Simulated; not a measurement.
# Si/Si0.75Ge0.25 zinc blende (001) superlattice on Ge (the alloy is one fixed pattern in a 16-atom cell, repeated, and so ordered)

A (001) superlattice of 6 double layers of Si and 6 of Si0.75Ge0.25 (both in the zinc blende type), in-plane lattice that of Ge; the cell holds Si84Ge12 (the alloy is one fixed pattern in a 16-atom cell, repeated, and so ordered).

Level of theory: PBE (plane waves to 420 eV, PAW). Spin–orbit coupling is left out; PBE gaps are too small against experiment. Its k-point mesh 4×4×1, Fermi–Dirac width 0.01 eV.

The period comes out as 31.79 Å, the in-plane lattice vector is 8.155 Å and the strain of bulk Si held on this lattice, in plane and along the normal comes out as +5.42 %, then -4.19 %. The PBE gap of the superlattice over the mesh and listed points off it is under 0.05 eV, a closing that PBE's small gaps can cause.

```
CELL_PARAMETERS angstrom
      8.15530     0.00000     0.00000
      0.00000     8.15530     0.00000
      0.00000     0.00000    31.78589
ATOMIC_POSITIONS crystal
  Si 0.00141 0.99666 0.00019
  Si 0.99990 0.50303 0.00019
  Si 0.49866 0.00050 0.99951
  Si 0.50019 0.49919 0.99951
  Si 0.25053 0.00006 0.04135
  Si 0.25053 0.49975 0.04102
  Si 0.74955 0.99928 0.04071
  Si 0.74955 0.50050 0.04103
  Si 0.25001 0.25014 0.08237
  Si 0.25076 0.74969 0.08231
  Si 0.75004 0.24967 0.08200
  Si 0.74930 0.75012 0.08227
  Si 0.99975 0.24995 0.12338
  Si 0.99998 0.74995 0.12330
  Si 0.50029 0.24995 0.12341
  Si 0.50007 0.74995 0.12365
  Si 0.99995 0.99992 0.16456
  Si 0.99987 0.50000 0.16457
  Si 0.50007 0.00014 0.16468
  Si 0.50016 0.49978 0.16468
  Si 0.24993 0.00007 0.20579
  Si 0.24993 0.49992 0.20579
  Si 0.75009 0.00004 0.20582
  Si 0.75009 0.49996 0.20582
  Si 0.24994 0.24996 0.24701
  Si 0.24998 0.75004 0.24697
  Si 0.75006 0.25005 0.24701
  Si 0.75002 0.74996 0.24697
  Si 0.99998 0.25005 0.28818
  Si 0.99993 0.75004 0.28815
  Si 0.50002 0.25005 0.28819
  Si 0.50007 0.75004 0.28815
  Si 0.99968 0.00001 0.32934
  Si 0.00013 0.50009 0.32934
  Si 0.50029 0.99997 0.32938
  Si 0.49985 0.50013 0.32938
  Si 0.24988 0.99991 0.37033
  Si 0.24989 0.50028 0.37065
  Si 0.75009 0.00014 0.37077
  Si 0.75009 0.50006 0.37045
  Si 0.24993 0.24935 0.41153
  Si 0.24971 0.75086 0.41178
  Si 0.75003 0.25086 0.41190
  Si 0.75025 0.74936 0.41181
  Si 0.00074 0.25015 0.45295
  Si 0.99997 0.75016 0.45322
  Si 0.49921 0.25016 0.45290
  Si 0.49998 0.75016 0.45286
  Si 0.99658 0.00077 0.49426
  Si 0.00440 0.49958 0.49426
  Si 0.50330 0.00002 0.49394
  Si 0.49557 0.50033 0.49394
  Ge 0.25056 0.99939 0.53642
  Si 0.25062 0.50079 0.53676
  Si 0.74930 0.00333 0.53607
  Ge 0.74937 0.49677 0.53570
  Si 0.25369 0.25291 0.57827
  Si 0.24981 0.74725 0.57941
  Si 0.74621 0.24728 0.57861
  Ge 0.75022 0.75302 0.57940
  Ge 0.00089 0.25005 0.62062
  Si 0.00380 0.75004 0.62179
  Si 0.49904 0.25005 0.62053
  Si 0.49624 0.75005 0.62134
  Si 0.99805 0.99751 0.66324
  Si 0.00442 0.50259 0.66325
  Si 0.50179 0.00036 0.66210
  Si 0.49562 0.49975 0.66211
  Ge 0.25114 0.99944 0.70534
  Si 0.25127 0.50065 0.70533
  Si 0.74870 0.00248 0.70428
  Ge 0.74884 0.49733 0.70426
  Si 0.25376 0.25314 0.74697
  Si 0.25062 0.74690 0.74808
  Si 0.74619 0.24683 0.74690
  Ge 0.74940 0.75320 0.74805
  Ge 0.00064 0.24995 0.78912
  Si 0.00385 0.74992 0.79025
  Si 0.49934 0.24995 0.78906
  Si 0.49620 0.74992 0.79017
  Si 0.99837 0.99739 0.83177
  Si 0.00412 0.50249 0.83179
  Si 0.50155 0.00053 0.83072
  Si 0.49598 0.49936 0.83074
  Ge 0.25121 0.99966 0.87414
  Si 0.25132 0.50027 0.87379
  Si 0.74872 0.00236 0.87263
  Ge 0.74884 0.49726 0.87298
  Si 0.25374 0.25381 0.91579
  Si 0.25092 0.74604 0.91660
  Si 0.74622 0.24594 0.91534
  Ge 0.74916 0.75393 0.91653
  Ge 0.99978 0.24985 0.95770
  Si 0.00381 0.74981 0.95850
  Si 0.50018 0.24985 0.95769
  Si 0.49630 0.74982 0.95880
```
